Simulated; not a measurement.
A frame of ab initio MD of hydrogenated a melt of silicon (Si₁₃₃H₁₀) on one leg of its quench (1900 K at the leg's start), 482 fs into this leg, kinetic temperature 1809 K, at a set volume. The leg lasts 0.5 ps and starts with fresh velocities, so the frame isn't in equilibrium. It is a model cell: composition and starting density were chosen by hand, and all elements were melted together.

```yaml
crystal:
  lattice:
    - [14.13117, 0.00000, 0.00000]
    - [0.00000, 14.13117, 0.00000]
    - [0.00000, 0.00000, 14.13117]
  atoms:
    - { symbol: Si, position: [0.52153, 0.37242, 0.53452] }
    - { symbol: Si, position: [0.98080, 0.46985, 0.07125] }
    - { symbol: Si, position: [0.67738, 0.58350, 0.36568] }
    - { symbol: Si, position: [0.58967, 0.94576, 0.84454] }
    - { symbol: Si, position: [0.30838, 0.17492, 0.39203] }
    - { symbol: Si, position: [0.73770, 0.98776, 0.96052] }
    - { symbol: Si, position: [0.36680, 0.50704, 0.99019] }
    - { symbol: Si, position: [0.53834, 0.44427, 0.89690] }
    - { symbol: Si, position: [0.00896, 0.85856, 0.41269] }
    - { symbol: Si, position: [0.80084, 0.13188, 0.63022] }
    - { symbol: Si, position: [0.21017, 0.67151, 0.98601] }
    - { symbol: Si, position: [0.05433, 0.70849, 0.46514] }
    - { symbol: Si, position: [0.61003, 0.92105, 0.18427] }
    - { symbol: Si, position: [0.53083, 0.36332, 0.34702] }
    - { symbol: Si, position: [0.97920, 0.44709, 0.40106] }
    - { symbol: Si, position: [0.63872, 0.61566, 0.22160] }
    - { symbol: Si, position: [0.69593, 0.01720, 0.50798] }
    - { symbol: Si, position: [0.78132, 0.60018, 0.77292] }
    - { symbol: Si, position: [0.45035, 0.10257, 0.32538] }
    - { symbol: Si, position: [0.75531, 0.65338, 0.09433] }
    - { symbol: Si, position: [0.72386, 0.69780, 0.61479] }
    - { symbol: Si, position: [0.27491, 0.57382, 0.78597] }
    - { symbol: Si, position: [0.10496, 0.68561, 0.28042] }
    - { symbol: Si, position: [0.79127, 0.47012, 0.86835] }
    - { symbol: Si, position: [0.55778, 0.73076, 0.72294] }
    - { symbol: Si, position: [0.94357, 0.53771, 0.79628] }
    - { symbol: Si, position: [0.52772, 0.06188, 0.73111] }
    - { symbol: Si, position: [0.37446, 0.73935, 0.34569] }
    - { symbol: Si, position: [0.94219, 0.14464, 0.20521] }
    - { symbol: Si, position: [0.04767, 0.54680, 0.52352] }
    - { symbol: Si, position: [0.53403, 0.94508, 0.56084] }
    - { symbol: Si, position: [0.97519, 0.07796, 0.84773] }
    - { symbol: Si, position: [0.53378, 0.78957, 0.44049] }
    - { symbol: Si, position: [0.76681, 0.36834, 0.73239] }
    - { symbol: Si, position: [0.45427, 0.19924, 0.89484] }
    - { symbol: Si, position: [0.78804, 0.26245, 0.50989] }
    - { symbol: Si, position: [0.20527, 0.89583, 0.92680] }
    - { symbol: Si, position: [0.29579, 0.99241, 0.01202] }
    - { symbol: Si, position: [0.70200, 0.42474, 0.57768] }
    - { symbol: Si, position: [0.85224, 0.80470, 0.15769] }
    - { symbol: Si, position: [0.17947, 0.70702, 0.80296] }
    - { symbol: Si, position: [0.44265, 0.56377, 0.22640] }
    - { symbol: Si, position: [0.84475, 0.79651, 0.42467] }
    - { symbol: Si, position: [0.06135, 0.90578, 0.88889] }
    - { symbol: Si, position: [0.44546, 0.61352, 0.86726] }
    - { symbol: Si, position: [0.37836, 0.34264, 0.63176] }
    - { symbol: Si, position: [0.22262, 0.82211, 0.30889] }
    - { symbol: Si, position: [0.56080, 0.08580, 0.09735] }
    - { symbol: Si, position: [0.25783, 0.63093, 0.40633] }
    - { symbol: Si, position: [0.59829, 0.94255, 0.38626] }
    - { symbol: Si, position: [0.24358, 0.44922, 0.65929] }
    - { symbol: Si, position: [0.97576, 0.27749, 0.74018] }
    - { symbol: Si, position: [0.80308, 0.81090, 0.75278] }
    - { symbol: Si, position: [0.64784, 0.14438, 0.95464] }
    - { symbol: Si, position: [0.15484, 0.46721, 0.01033] }
    - { symbol: Si, position: [0.00459, 0.44508, 0.64652] }
    - { symbol: Si, position: [0.63481, 0.19969, 0.78966] }
    - { symbol: Si, position: [0.95474, 0.70217, 0.30066] }
    - { symbol: Si, position: [0.45314, 0.37280, 0.77293] }
    - { symbol: Si, position: [0.78807, 0.97504, 0.19973] }
    - { symbol: Si, position: [0.89988, 0.54866, 0.31610] }
    - { symbol: Si, position: [0.12197, 0.16570, 0.12211] }
    - { symbol: Si, position: [0.10234, 0.96875, 0.14645] }
    - { symbol: Si, position: [0.46531, 0.01435, 0.94666] }
    - { symbol: Si, position: [0.28944, 0.00472, 0.66348] }
    - { symbol: Si, position: [0.74448, 0.50312, 0.04540] }
    - { symbol: Si, position: [0.57548, 0.47737, 0.16462] }
    - { symbol: Si, position: [0.94069, 0.25827, 0.56429] }
    - { symbol: Si, position: [0.11140, 0.11829, 0.51230] }
    - { symbol: Si, position: [0.95056, 0.78007, 0.83958] }
    - { symbol: Si, position: [0.98629, 0.11494, 0.66448] }
    - { symbol: Si, position: [0.42147, 0.97853, 0.14227] }
    - { symbol: Si, position: [0.28525, 0.23790, 0.86854] }
    - { symbol: Si, position: [0.33701, 0.68552, 0.60888] }
    - { symbol: Si, position: [0.87613, 0.22704, 0.05252] }
    - { symbol: Si, position: [0.83823, 0.00559, 0.78985] }
    - { symbol: Si, position: [0.43748, 0.21798, 0.54849] }
    - { symbol: Si, position: [0.17516, 0.42620, 0.47050] }
    - { symbol: Si, position: [0.04844, 0.96159, 0.29113] }
    - { symbol: Si, position: [0.04384, 0.96170, 0.52803] }
    - { symbol: Si, position: [0.28916, 0.65244, 0.20533] }
    - { symbol: Si, position: [0.15206, 0.53415, 0.18865] }
    - { symbol: Si, position: [0.36975, 0.68205, 0.05831] }
    - { symbol: Si, position: [0.85271, 0.00078, 0.56049] }
    - { symbol: Si, position: [0.30278, 0.49441, 0.29140] }
    - { symbol: Si, position: [0.51865, 0.52102, 0.40760] }
    - { symbol: Si, position: [0.61114, 0.53456, 0.71800] }
    - { symbol: Si, position: [0.44158, 0.40649, 0.10586] }
    - { symbol: Si, position: [0.02325, 0.62865, 0.07693] }
    - { symbol: Si, position: [0.95773, 0.05404, 0.40071] }
    - { symbol: Si, position: [0.95390, 0.40973, 0.90622] }
    - { symbol: Si, position: [0.86823, 0.85148, 0.61658] }
    - { symbol: Si, position: [0.88529, 0.43748, 0.55201] }
    - { symbol: Si, position: [0.25425, 0.91652, 0.15223] }
    - { symbol: Si, position: [0.13729, 0.82674, 0.06413] }
    - { symbol: Si, position: [0.82904, 0.20285, 0.78132] }
    - { symbol: Si, position: [0.16831, 0.26094, 0.36414] }
    - { symbol: Si, position: [0.34937, 0.35698, 0.41853] }
    - { symbol: Si, position: [0.41937, 0.07398, 0.61829] }
    - { symbol: Si, position: [0.33145, 0.81779, 0.84802] }
    - { symbol: Si, position: [0.87686, 0.07105, 0.97856] }
    - { symbol: Si, position: [0.05664, 0.60000, 0.91359] }
    - { symbol: Si, position: [0.62931, 0.79576, 0.85208] }
    - { symbol: Si, position: [0.04265, 0.92980, 0.69060] }
    - { symbol: Si, position: [0.77275, 0.42483, 0.19694] }
    - { symbol: Si, position: [0.25099, 0.84905, 0.70072] }
    - { symbol: Si, position: [0.77559, 0.56220, 0.49811] }
    - { symbol: Si, position: [0.85921, 0.17084, 0.35891] }
    - { symbol: Si, position: [0.85427, 0.85899, 0.98133] }
    - { symbol: Si, position: [0.70074, 0.72957, 0.41669] }
    - { symbol: Si, position: [0.64284, 0.77263, 0.05179] }
    - { symbol: Si, position: [0.29251, 0.41811, 0.85443] }
    - { symbol: Si, position: [0.92996, 0.34117, 0.20025] }
    - { symbol: Si, position: [0.58691, 0.15671, 0.57307] }
    - { symbol: Si, position: [0.38201, 0.52717, 0.50115] }
    - { symbol: Si, position: [0.43588, 0.90970, 0.73921] }
    - { symbol: Si, position: [0.78110, 0.93965, 0.37927] }
    - { symbol: Si, position: [0.54702, 0.28448, 0.00956] }
    - { symbol: Si, position: [0.71100, 0.25351, 0.09169] }
    - { symbol: Si, position: [0.92921, 0.95667, 0.09142] }
    - { symbol: Si, position: [0.45178, 0.50886, 0.64730] }
    - { symbol: Si, position: [0.02433, 0.69452, 0.69917] }
    - { symbol: Si, position: [0.43974, 0.27214, 0.25231] }
    - { symbol: Si, position: [0.52652, 0.75125, 0.24794] }
    - { symbol: Si, position: [0.47246, 0.81365, 0.07081] }
    - { symbol: Si, position: [0.73460, 0.15172, 0.22335] }
    - { symbol: Si, position: [0.17304, 0.09149, 0.71836] }
    - { symbol: Si, position: [0.46301, 0.79639, 0.61330] }
    - { symbol: Si, position: [0.14663, 0.77215, 0.60019] }
    - { symbol: Si, position: [0.09919, 0.35014, 0.15233] }
    - { symbol: Si, position: [0.11585, 0.42073, 0.79416] }
    - { symbol: Si, position: [0.13122, 0.17985, 0.86440] }
    - { symbol: Si, position: [0.23236, 0.15978, 0.00285] }
    - { symbol: H, position: [0.64527, 0.34901, 0.32775] }
    - { symbol: H, position: [0.92907, 0.68883, 0.03652] }
    - { symbol: H, position: [0.12099, 0.34038, 0.26388] }
    - { symbol: H, position: [0.76252, 0.47629, 0.29449] }
    - { symbol: H, position: [0.19716, 0.18948, 0.65952] }
    - { symbol: H, position: [0.86812, 0.54772, 0.67818] }
    - { symbol: H, position: [0.21798, 0.91966, 0.58310] }
    - { symbol: H, position: [0.65954, 0.10343, 0.26350] }
    - { symbol: H, position: [0.19179, 0.47463, 0.36994] }
    - { symbol: H, position: [0.19957, 0.86939, 0.39198] }
```

Method: PBE, scalar-relativistic without spin-orbit coupling (plane waves to 420 eV, PAW). Sampling: the zone centre alone; Fermi-Dirac width 0.1 eV; no spin polarisation. One k-point is coarse where levels lie close to the Fermi energy, as here: forces can move by some tenths of an eV/Å on a denser mesh.

**Question.** What forces act on the atoms?

**Answer.** 
```
atom      Fx     Fy     Fz
-----  -----  -----  -----
Si1     1.11   0.29  -0.63
Si2    -0.30  -0.73  -0.41
Si3    -0.14  -1.90   1.84
Si4    -0.50   2.08   0.24
Si5     1.24   0.43   0.15
Si6    -0.85  -0.12  -0.79
Si7    -0.01  -0.04  -0.19
Si8     0.41   0.29   0.21
Si9    -0.37  -0.49  -0.82
Si10   -0.17   1.46   0.46
Si11   -0.30   0.19  -0.26
Si12    0.80  -0.68   0.11
Si13    0.47  -0.13   0.11
Si14    2.13   0.66   0.54
Si15    0.84  -1.42   1.30
Si16   -0.19   1.57  -2.40
Si17   -1.69   0.51   0.46
Si18    0.21   1.04  -1.76
Si19   -0.10   0.30  -0.57
Si20   -0.28   1.71   1.05
Si21   -0.29  -0.18  -0.14
Si22    1.22   0.00  -0.71
Si23    2.88  -0.27  -0.23
Si24    0.03  -1.04   1.24
Si25    0.89  -2.30  -0.05
Si26    0.51   0.87  -1.40
Si27    1.90   0.33   1.47
Si28   -0.09   0.24  -0.48
Si29   -0.08   0.69  -0.57
Si30    0.48   0.30  -0.49
Si31    0.25   0.93  -0.10
Si32    1.26  -0.47   0.15
Si33    0.31  -0.08  -0.42
Si34   -0.37  -0.47  -0.13
Si35    0.14  -0.94  -0.26
Si36   -0.77  -0.17  -0.47
Si37    2.33  -0.87  -0.37
Si38    1.28   2.54  -0.70
Si39   -0.71  -0.52   0.52
Si40   -0.04  -0.48   0.01
Si41   -0.49  -0.14   0.68
Si42    0.17   0.52   0.58
Si43    1.46  -0.12   0.51
Si44   -3.35   1.00  -1.24
Si45   -0.21   0.19  -0.48
Si46   -0.90   0.41   0.51
Si47    1.14  -1.55  -2.69
Si48   -0.47  -0.28  -0.33
Si49    0.54  -0.23   0.34
Si50   -0.45  -0.02  -0.85
Si51   -0.12  -0.40  -0.15
Si52    0.64   0.40   0.02
Si53   -1.21  -0.44   2.08
Si54    0.26  -0.18   0.34
Si55    0.20   0.41   0.18
Si56    1.48  -0.12   2.92
Si57   -0.27   0.14  -0.12
Si58   -2.86   0.96  -0.32
Si59   -0.55   0.00   0.64
Si60   -0.40  -0.15   0.56
Si61   -1.22   0.87  -0.89
Si62   -0.81   0.19   0.74
Si63   -1.17   1.80  -1.42
Si64   -0.33   0.78   0.46
Si65   -0.75  -2.05  -0.68
Si66   -0.63  -1.12  -0.47
Si67    1.00  -0.77  -0.45
Si68    1.29  -0.01   0.27
Si69   -0.65   0.53  -0.29
Si70    0.09  -0.12   0.34
Si71    0.50  -0.04   0.03
Si72    0.53  -0.21   0.15
Si73    1.08   1.10  -0.29
Si74   -0.71  -0.22   0.18
Si75    0.35   0.46   0.67
Si76   -0.95  -0.41  -0.11
Si77   -1.13   0.26  -1.82
Si78   -0.25  -0.54  -0.06
Si79   -0.75   0.30   1.73
Si80    0.42   0.77   0.68
Si81    0.02   0.13   0.14
Si82    0.38   0.35   0.02
Si83   -0.34  -0.67  -0.50
Si84    0.64  -0.51  -0.88
Si85   -0.49  -0.35   0.27
Si86    0.40   0.27  -1.29
Si87   -0.04   0.54   0.04
Si88   -0.22  -0.96   0.17
Si89   -0.53   1.29   0.09
Si90    0.68  -0.73   0.37
Si91   -0.08  -0.67   0.24
Si92    1.23  -0.66  -1.38
Si93   -1.72  -0.27  -1.92
Si94    1.10  -1.25   1.55
Si95    0.02  -1.62  -0.28
Si96   -0.72  -0.09   0.18
Si97   -0.62   0.40   0.82
Si98   -0.23  -0.19  -0.51
Si99    0.90  -0.29  -1.54
Si100   0.02  -0.90   0.37
Si101   0.43   0.70   0.38
Si102   0.62   0.04  -0.57
Si103   1.57  -1.31   0.88
Si104  -0.35  -0.18   0.45
Si105   0.49  -0.68  -0.61
Si106  -0.08  -0.90   0.12
Si107   0.28   0.22   0.65
Si108  -1.38   1.51  -0.55
Si109  -0.28  -1.10  -0.43
Si110  -1.56   1.05   1.50
Si111  -0.55   0.85  -0.67
Si112   0.15  -0.78   0.19
Si113  -0.35  -0.25  -0.42
Si114   1.80  -0.65   0.24
Si115  -1.07   0.41  -0.72
Si116  -0.39   0.03   0.36
Si117  -0.24   0.80  -1.16
Si118   0.02   0.74   0.23
Si119  -0.29   0.08   0.02
Si120   0.77   0.60   0.75
Si121   0.31  -0.08   0.95
Si122   0.27   0.01   0.34
Si123  -0.99  -0.88   0.08
Si124  -0.19  -0.12  -0.50
Si125   0.37  -0.14   0.61
Si126   2.78   0.45  -0.80
Si127  -1.49   2.43   0.11
Si128  -0.42   0.47  -0.92
Si129  -0.32  -0.17  -0.14
Si130  -0.04  -0.03  -0.04
Si131  -0.06  -0.13  -0.18
Si132  -1.05  -0.75  -0.71
Si133   0.36  -1.14   0.40
H134   -1.18   0.01   0.47
H135    0.50  -0.27   0.66
H136    0.36  -0.13   0.26
H137   -0.08  -0.03   0.06
H138   -0.04  -0.89   0.44
H139   -0.66   0.30   0.83
H140    0.53   0.64   0.22
H141   -2.22  -0.98   1.44
H142   -0.16  -0.04   0.26
H143   -0.47   1.35   2.12
```
(forces in eV/Å)
